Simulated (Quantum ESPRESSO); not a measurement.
Density of states of BiBrO (P4/nmm, 6 atoms in the cell).

```xyz
6
Lattice="3.9278 0.0000 0.0000 0.0000 3.9278 0.0000 0.0000 0.0000 8.3943" Properties=species:S:1:pos:R:3 pbc="T T T"
Bi     0.0000     1.9639     7.1473
Bi     1.9639     0.0000     1.2471
Br     1.9639     0.0000     5.5847
Br     0.0000     1.9639     2.8097
O      0.0000     0.0000     0.0000
O      1.9639     1.9639     0.0000
```

Level of theory: PBEsol, PseudoDojo standard norm-conserving (PBESOL) pseudopotentials (plane waves; Quantum ESPRESSO).

SCF settings: ecutwfc = 85 Ry; occupations = smearing; smearing = fermi-dirac; degauss = 0.000734986 Ry; potentials = {Bi: Bi.upf, Br: Br.upf, O: O.upf}; K_POINTS = automatic 6 6 3 1 1 1; conv_thr = 1e-10 Ry; mixing_beta = 0.7. Keys of the DOS step: nscf.calculation = nscf; nscf.verbosity = high; nscf.occupations = tetrahedra_lin; nscf.nbnd = 37; nscf.startingwfc = random; nscf.diago_thr_init = 1e-06; nscf.K_POINTS = automatic 12 12 6 0 0 0; dos.x.fildos = dos.dat; dos.x.Emin = -15 eV; dos.x.Emax = 30 eV; dos.x.DeltaE = 0.1 eV.

The starting cell comes from a database of computed structures (which also holds hypothetical and non-ambient phases and stackings), without a prior relaxation at this level. Spin-orbit coupling is off.

Total DOS (both spins), as means of the tabulated values in each energy bin; the zero is the program's Fermi level or highest filled level, and the curve is cut to this window:

(E (eV), states/eV/cell): (-7.80, 0.22); (-7.40, 0.00); (-7.00, 0.00); (-6.60, 0.00); (-6.20, 0.00); (-5.80, 0.00); (-5.40, 1.74); (-5.00, 5.44); (-4.60, 2.25); (-4.20, 1.60); (-3.80, 2.90); (-3.40, 4.87); (-3.00, 3.31); (-2.60, 4.37); (-2.20, 3.76); (-1.80, 6.28); (-1.40, 10.3); (-1.00, 9.92); (-0.60, 5.01); (-0.20, 0.00); (0.20, 0.00); (0.60, 0.00); (1.00, 0.00); (1.40, 0.00); (1.80, 0.06); (2.20, 0.25); (2.60, 0.68); (3.00, 2.50); (3.40, 2.67); (3.80, 3.50)

The gap on the 12 × 12 × 6 mesh of the DOS step is 2.12 eV.
